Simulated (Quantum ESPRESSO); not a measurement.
Quantum ESPRESSO run on Ba4Al5 (P-6m2, 18 atoms in the cell): self-consistent single point

Method: PBEsol, PseudoDojo standard norm-conserving (PBESOL) pseudopotentials (plane waves; Quantum ESPRESSO).

Input:

```fortran
&control
  calculation = 'scf',
  prefix = 'Ba4Al5',
  outdir = './work',
  pseudo_dir = './',
  verbosity = 'high',
  tprnfor = .true.,
  tstress = .true.,
/
&system
  ibrav = 0,
  nat = 18,
  ntyp = 2,
  ecutwfc = 60,
  occupations = 'smearing',
  smearing = 'marzari-vanderbilt',
  degauss = 0.0147,
/
&electrons
  conv_thr = 1.0e-11,
  mixing_beta = 0.3,
/
ATOMIC_SPECIES
Ba   137.3270  Ba.upf
Al    26.9815  Al.upf
ATOMIC_POSITIONS crystal
Ba    0.6666666667    0.3333333333    0.1060600000
Ba    0.6666666667    0.3333333333    0.8939400000
Ba    0.6666666667    0.3333333333    0.6059500000
Ba    0.6666666667    0.3333333333    0.3940500000
Ba    0.0000000000    0.0000000000    0.6791600000
Ba    0.0000000000    0.0000000000    0.3208400000
Ba    0.3333333333    0.6666666667    0.1795600000
Ba    0.3333333333    0.6666666667    0.8204400000
Al    0.1571550000    0.3143100000    0.5000000000
Al    0.1571550000    0.8428450000    0.5000000000
Al    0.6856900000    0.8428450000    0.5000000000
Al    0.1761800000    0.8238200000    0.0000000000
Al    0.6476400000    0.8238200000    0.0000000000
Al    0.1761800000    0.3523600000    0.0000000000
Al    0.0000000000    0.0000000000    0.1110600000
Al    0.0000000000    0.0000000000    0.8889400000
Al    0.3333333333    0.6666666667    0.6110000000
Al    0.3333333333    0.6666666667    0.3890000000
K_POINTS automatic
6 6 2  0 0 0
CELL_PARAMETERS angstrom
   6.1164997793     0.0000000000     0.0000000000
  -3.0582498896     5.2970441911     0.0000000000
   0.0000000000     0.0000000000    18.0410400000
```

Output, abridged:

```
     Message from routine setup:
     using ibrav=0 with symmetry is DISCOURAGED, use correct ibrav instead
     G-vector sticks info
     --------------------
     sticks:   dense  smooth     PW     G-vecs:    dense   smooth      PW
     Sum        2221    2221    595               247837   247837   35615

     bravais-lattice index     =            0
     lattice parameter (alat)  =      11.5585  a.u.
     unit-cell volume          =    3944.5252 (a.u.)^3
     number of atoms/cell      =           18
     number of atomic types    =            2
     number of electrons       =       110.00
     number of Kohn-Sham states=           66
     kinetic-energy cutoff     =      60.0000  Ry
     charge density cutoff     =     240.0000  Ry
     scf convergence threshold =      1.0E-11
     mixing beta               =       0.3000
     number of iterations used =            8  plain     mixing
     Exchange-correlation= PBESOL
                           (   1   4  10   8   0   0   0)

     crystal axes: (cart. coord. in units of alat)
               a(1) = (   1.000000   0.000000   0.000000 )
               a(2) = (  -0.500000   0.866025   0.000000 )
               a(3) = (   0.000000   0.000000   2.949569 )

     reciprocal axes: (cart. coord. in units 2 pi/alat)
               b(1) = (  1.000000  0.577350 -0.000000 )
               b(2) = (  0.000000  1.154701  0.000000 )
               b(3) = (  0.000000 -0.000000  0.339033 )

     ./Ba.upf
     Pseudo is Norm-conserving + core correction, Zval = 10.0
     Using radial grid of 1938 points,  8 beta functions with:

     ./Al.upf
     Pseudo is Norm-conserving + core correction, Zval =  3.0
     Using radial grid of 1876 points,  6 beta functions with:

     atomic species   valence    mass     pseudopotential
     Ba               10.00   137.32700     Ba( 1.00)
     Al                3.00    26.98150     Al( 1.00)

     12 Sym. Ops. (no inversion) found

   [... lines left out ...]
        k(    1) = (   0.0000000   0.0000000   0.0000000), wk =   0.0277778
        k(    2) = (   0.0000000   0.0000000  -0.1695163), wk =   0.0277778
        k(    3) = (   0.0000000   0.1924501   0.0000000), wk =   0.1666667
        k(    4) = (   0.0000000   0.1924501  -0.1695163), wk =   0.1666667
        k(    5) = (   0.0000000   0.3849002   0.0000000), wk =   0.1666667
        k(    6) = (   0.0000000   0.3849002  -0.1695163), wk =   0.1666667
        k(    7) = (   0.0000000  -0.5773503   0.0000000), wk =   0.0833333
        k(    8) = (   0.0000000  -0.5773503  -0.1695163), wk =   0.0833333
        k(    9) = (   0.1666667   0.2886751   0.0000000), wk =   0.1666667
        k(   10) = (   0.1666667   0.2886751  -0.1695163), wk =   0.1666667
        k(   11) = (   0.1666667   0.4811252   0.0000000), wk =   0.3333333
        k(   12) = (   0.1666667   0.4811252  -0.1695163), wk =   0.3333333
        k(   13) = (   0.3333333   0.5773503   0.0000000), wk =   0.0555556
        k(   14) = (   0.3333333   0.5773503  -0.1695163), wk =   0.0555556

     Dense  grid:   247837 G-vectors     FFT dimensions: (  60,  60, 180)

     Initial potential from superposition of free atoms

     starting charge     109.8546, renormalised to     110.0000
     Self-consistent Calculation

     iteration #  1     ecut=    60.00 Ry     beta= 0.30
     Davidson diagonalization with overlap

---- Real-time Memory Report at c_bands before calling an iterative solver
           861 MiB given to the printing process from OS
           808 MiB allocation reported by mallinfo(arena+hblkhd)
------------------
     ethr =  1.00E-02,  avg # of iterations =  5.1

     total energy              =    -494.22295193 Ry
     estimated scf accuracy    <       1.35239608 Ry

     iteration #  2     ecut=    60.00 Ry     beta= 0.30
     Davidson diagonalization with overlap

---- Real-time Memory Report at c_bands before calling an iterative solver
           941 MiB given to the printing process from OS
           892 MiB allocation reported by mallinfo(arena+hblkhd)
------------------
     ethr =  1.23E-03,  avg # of iterations =  6.1

     total energy              =    -494.55745916 Ry
     estimated scf accuracy    <       1.87298381 Ry

     iteration #  3     ecut=    60.00 Ry     beta= 0.30
   [... lines left out ...]
------------------
     ethr =  1.23E-03,  avg # of iterations =  2.0

     total energy              =    -494.74829984 Ry
     estimated scf accuracy    <       0.05789871 Ry

   [... 14 blocks of this kind left out ...]

     iteration # 18     ecut=    60.00 Ry     beta= 0.30
     Davidson diagonalization with overlap

---- Real-time Memory Report at c_bands before calling an iterative solver
          1021 MiB given to the printing process from OS
           953 MiB allocation reported by mallinfo(arena+hblkhd)
------------------
     ethr =  2.01E-13,  avg # of iterations =  5.3

     total energy              =    -494.76528217 Ry
     estimated scf accuracy    <          3.7E-11 Ry

     iteration # 19     ecut=    60.00 Ry     beta= 0.30
     Davidson diagonalization with overlap

---- Real-time Memory Report at c_bands before calling an iterative solver
          1021 MiB given to the printing process from OS
           953 MiB allocation reported by mallinfo(arena+hblkhd)
------------------
     ethr =  1.00E-13,  avg # of iterations =  3.1
     End of self-consistent calculation

          k = 0.0000 0.0000 0.0000 ( 31027 PWs)   bands (ev):

   -21.3717 -21.3702 -21.3435 -21.3419 -20.9596 -20.9585 -20.9174 -20.9161
    -6.8050  -6.8050  -6.7903  -6.7903  -6.7349  -6.7349  -6.7148  -6.7148
    -6.5806  -6.5497  -6.4857  -6.4782  -6.4477  -6.4348  -6.1439  -6.1439
    -6.0976  -6.0976  -6.0808  -6.0808  -6.0400  -6.0400  -6.0047  -5.9714
    -0.5738  -0.4977   1.9138   2.1760   3.1002   3.2402   3.6299   3.6299
     3.6662   3.6662   4.4453   5.1293   5.6165   5.6165   5.6875   5.6875
     5.7184   5.7184   5.8556   5.8556   6.0922   6.1342   7.0405   7.3629
     7.3629   7.5889   7.5889   7.7634   7.8781   7.8781   8.0548   8.0790
     8.0790   8.7487

     occupation numbers
     1.0000   1.0000   1.0000   1.0000   1.0000   1.0000   1.0000   1.0000
     1.0000   1.0000   1.0000   1.0000   1.0000   1.0000   1.0000   1.0000
     1.0000   1.0000   1.0000   1.0000   1.0000   1.0000   1.0000   1.0000
     1.0000   1.0000   1.0000   1.0000   1.0000   1.0000   1.0000   1.0000
     1.0000   1.0000   1.0000   1.0000   1.0000   1.0000   1.0000   1.0000
     1.0000   1.0000   1.0000   1.0000   1.0000   1.0000   1.0000   1.0000
     1.0000   1.0000   1.0000   1.0000   1.0000   1.0000   0.8777   0.0362
     0.0362   0.0002   0.0002   0.0000   0.0000   0.0000   0.0000   0.0000
     0.0000   0.0000

          k = 0.0000 0.0000-0.1695 ( 31008 PWs)   bands (ev):

   -21.3711 -21.3709 -21.3428 -21.3425 -20.9593 -20.9588 -20.9172 -20.9162
    -6.7987  -6.7987  -6.7985  -6.7985  -6.7242  -6.7242  -6.7237  -6.7237
    -6.5663  -6.5657  -6.4825  -6.4815  -6.4411  -6.4402  -6.1283  -6.1283
    -6.1269  -6.1269  -6.0543  -6.0543  -6.0526  -6.0526  -5.9886  -5.9867
    -0.5378  -0.5357   2.0392   2.0399   3.1649   3.1681   3.6455   3.6455
     3.6498   3.6498   4.7386   4.7388   5.6748   5.6748   5.6762   5.6762
     5.7568   5.7568   5.7570   5.7570   6.2284   6.2313   7.2453   7.2491
     7.4779   7.4779   7.4787   7.4787   7.9886   7.9886   7.9895   7.9895
     8.3115   8.3136

     occupation numbers
     1.0000   1.0000   1.0000   1.0000   1.0000   1.0000   1.0000   1.0000
   [... lines left out ...]
     the Fermi energy is     7.1746 ev
!    total energy              =    -494.76528218 Ry
   [... lines left out ...]
     atom    6 type  1   force =     0.00000000    0.00000000    0.00323585
     atom    7 type  1   force =     0.00000000   -0.00000000   -0.00372407
     atom    8 type  1   force =     0.00000000   -0.00000000    0.00372407
     atom    9 type  2   force =     0.00000000   -0.00240179   -0.00000000
     atom   10 type  2   force =    -0.00208001    0.00120090    0.00000000
     atom   11 type  2   force =     0.00208001    0.00120090   -0.00000000
     atom   12 type  2   force =     0.00210254   -0.00121390    0.00000000
     atom   13 type  2   force =    -0.00210254   -0.00121390    0.00000000
     atom   14 type  2   force =    -0.00000000    0.00242780   -0.00000000
     atom   15 type  2   force =     0.00000000    0.00000000    0.00442284
     atom   16 type  2   force =     0.00000000   -0.00000000   -0.00442284
     atom   17 type  2   force =     0.00000000    0.00000000    0.00446899
     atom   18 type  2   force =     0.00000000    0.00000000   -0.00446899

     Total force =     0.015530     Total SCF correction =     0.000001

          total   stress  (Ry/bohr**3)                   (kbar)     P=      -17.26
  -0.00011775   0.00000000  -0.00000000          -17.32        0.00       -0.00
   0.00000000  -0.00011775  -0.00000000            0.00      -17.32       -0.00
   0.00000000   0.00000000  -0.00011657            0.00        0.00      -17.15

   JOB DONE.
```

The run converged in 19 iterations.

The starting cell comes from a database of computed structures (which also holds hypothetical and non-ambient phases and stackings), without a prior relaxation at this level.

Cost on one core of a shared machine: roughly 30 min.
